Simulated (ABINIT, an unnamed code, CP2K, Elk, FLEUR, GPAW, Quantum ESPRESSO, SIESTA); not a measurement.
# Code comparison for Na2S (Fm-3m, 3 atoms in the cell)

Self-consistent single point.

```
CELL_PARAMETERS angstrom
      0.00000     3.24916     3.24916
      3.24916     0.00000     3.24916
      3.24916     3.24916     0.00000
ATOMIC_POSITIONS crystal
  Na 0.25000 0.25000 0.25000
  Na 0.75000 0.75000 0.75000
  S  0.00000 0.00000 0.00000
```

All programs got the same cell, k-point mesh and kind of occupations (some realise fixed ones as a very narrow smearing) (in the unnamed code's words: kpoints.mp_grid.grid = 5 5 5; scf.occupations.method = fixed); potentials, basis and cutoffs are each program's usual ones.

| code | model | pressure (GPa) | gap on the mesh (eV) | k-points | cutoff |
|---|---|---|---|---|---|
| GPAW | PBE, GPAW PAW datasets PBE (gpaw-data 1.0.1) | 0.94 | 2.562 | 10 | 850 eV |
| unnamed code | PBE, default PAW files | 0.96 | 2.553 | 10 | default |
| Quantum ESPRESSO | PBE, SSSP 1.1.2 efficiency (PBE) pseudopotentials | 1.08 | 2.551 | 10 | 40 Ry |
| FLEUR | PBE, all-electron FLAPW (FLEUR), scalar-relativistic valence | – | 2.578 | 10 | Kmax 4.1 1/bohr |
| CP2K | PBE, GPW, DZVP-MOLOPT-SR-GTH basis, GTH-PBE potentials (GTH_POTENTIALS) | 1.14 | 2.490 | 63 | grid 950 Ry |
| SIESTA | GGA PBE, numerical atomic orbitals DZP, PseudoDojo PBE standard norm-conserving potentials (rewritten from UPF to PSML) | 0.24 | 2.581 | 63 | grid 400 Ry |
| Elk | PBE, all-electron FP-LAPW, Elk's shipped species files, APW+lo basis with extra local orbitals | – | 2.534 | 10 | rgkmax 8 |
| ABINIT | PBE, norm-conserving pseudopotentials (PseudoDojo nc-sr-05 PBE standard) | 1.00 | 2.549 | 10 | 44 Ha |

A dash marks a value that a program does not give, or that is left out as unsure.

Gaps are read on the mesh.

The spread over the programs that give each value: pressure within 0.90 GPa; gap on the mesh within 0.091 eV.

The starting cell comes from a database of computed structures (which also holds hypothetical and non-ambient phases and stackings), without a prior relaxation at this level.

Task: Why do the programs differ, and what cannot be compared?

Result: Differences of this kind can come from the potentials, where these differ, and from what each basis and cutoff leave unconverged. The valence holds different numbers of electrons (GPAW 20, the unnamed code 24, Quantum ESPRESSO 24, FLEUR 24, CP2K 24, SIESTA 24, ABINIT 24). The zero of total energies and Fermi levels follows the potentials and each program's conventions, so they are not compared here. CP2K and SIESTA use small atom-centred bases, whose incompleteness enters pressures, forces and empty levels differently from a plane-wave cutoff. FLEUR and Elk treat all electrons, but the usual bases taken here (sphere radii, linearisation, local orbitals, empty states) were not tested for convergence, so the values are no reference for the others. The unnamed code's pressure is given at a fixed set of plane waves, as the other plane-wave codes print theirs. The programs reduce the same mesh by symmetry to different extents, which changes the work and not the result.

Keys are those of the unnamed code.
